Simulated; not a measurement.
Consider a periodic stack without vacuum, epsilon TaN (0 0 1) on 4H silicon carbide (0 0 1) (film strained to the substrate, started from cuts of the bulks and a machine-learned relaxation; slabs Si24C24 and Ta11N9, which can lie off the formulas): substrate slab Si24C24, film Ta11N9, surface cells [[-1, 1], [-2, -1]] and [[-1, -1], [0, -1]], film strained by +2.5 and +2.5 %, outermost planes C/Si and Ta/Ta as cut, which need not be the usual terminations and can put a slab off its formula. Its start:

```
CELL_PARAMETERS angstrom
      5.35912     0.00000    -0.00873
      2.67956     4.64113    -0.00437
      0.17159    -0.12901    30.63530
ATOMIC_POSITIONS crystal
  Si 0.66277 0.68611 0.04208
  Si 0.32729 0.35023 0.04866
  Si 0.99690 0.01542 0.04880
  Si 0.65516 0.67950 0.21240
  Si 0.32182 0.34635 0.21209
  Si 0.98873 0.01285 0.21208
  Si 0.65902 0.35328 0.12939
  Si 0.33100 0.00869 0.12937
  Si 0.98729 0.68040 0.12938
  Si 0.98452 0.34429 0.29502
  Si 0.65102 0.01145 0.29502
  Si 0.31751 0.67780 0.29502
  C  0.66000 0.68145 0.10514
  C  0.32711 0.34703 0.10952
  C  0.99270 0.01410 0.10960
  C  0.65187 0.67750 0.27421
  C  0.31846 0.34411 0.27395
  C  0.98522 0.01073 0.27395
  C  0.65612 0.34728 0.19129
  C  0.32427 0.01143 0.19123
  C  0.98800 0.67944 0.19123
  C  0.00513 0.34224 0.02233
  C  0.66360 0.03024 0.02122
  C  0.32146 0.68477 0.02215
  Si 0.64816 0.67964 0.37766
  Si 0.31481 0.34628 0.37762
  Si 0.98152 0.01292 0.37761
  Si 0.64899 0.69533 0.54176
  Si 0.31576 0.36173 0.54258
  Si 0.98231 0.02875 0.54268
  Si 0.64800 0.35249 0.46028
  Si 0.31427 0.01970 0.46025
  Si 0.98181 0.68607 0.46027
  Si 0.97836 0.37767 0.62501
  Si 0.65179 0.02866 0.62506
  Si 0.32352 0.70362 0.62474
  C  0.64848 0.68506 0.43966
  C  0.31517 0.35165 0.43957
  C  0.98166 0.01844 0.43956
  C  0.65108 0.70172 0.60347
  C  0.31850 0.36836 0.60564
  C  0.98431 0.03631 0.60575
  C  0.64947 0.35953 0.52262
  C  0.31465 0.02873 0.52257
  C  0.98414 0.69426 0.52258
  C  0.98212 0.34561 0.35696
  C  0.64881 0.01228 0.35696
  C  0.31550 0.67889 0.35695
  Ta 0.66700 0.72208 0.73195
  Ta 0.98485 0.04248 0.68766
  Ta 0.32052 0.37345 0.68763
  N  0.25975 0.10906 0.73246
  N  0.06053 0.71394 0.73341
  N  0.65647 0.32547 0.73204
  Ta 0.67011 0.73017 0.82545
  Ta 0.99357 0.05465 0.78037
  Ta 0.33135 0.38483 0.78031
  N  0.26331 0.12359 0.82674
  N  0.07014 0.72155 0.82718
  N  0.66500 0.32682 0.82708
  Ta 0.67036 0.74789 0.91769
  Ta 0.00493 0.05475 0.87390
  Ta 0.33242 0.38980 0.87386
  N  0.26789 0.11860 0.92351
  N  0.07106 0.71793 0.92346
  N  0.66924 0.33511 0.92151
  Ta 0.98042 0.06187 0.96728
  Ta 0.35851 0.37345 0.96716
```

The start was prepared with a machine-learned potential, and the result is one local minimum, with the in-plane cell held and forces under 0.04 eV/Å; the film can end far from its bulk form.

Level of theory: PBE (plane waves to 420 eV, PAW). No spin–orbit coupling; the runs are not spin-polarised; PBE gaps are too small against experiment. Its k-point mesh 6×6×1, Fermi–Dirac width 0.05 eV.

Task: Predict the relaxed interface.

Result: The interface area is 24.9 Å² and the period comes out as 30.81 Å. The heights between the nearest atoms of the two slabs at the two interfaces comes out as 1.95 and 1.77 Å and the Si–Ta contacts across the interfaces within 1.22 times the sum of covalent radii is 8, mean 2.64 Å. The C–Ta contacts across the interfaces within 1.22 times the sum of covalent radii is 8, mean 2.51 Å and the estimate of the barrier comes out as withheld, since the two interfaces are unlike. The slope of the mean potential energy in the substrate is -1.9 MV/cm × e.
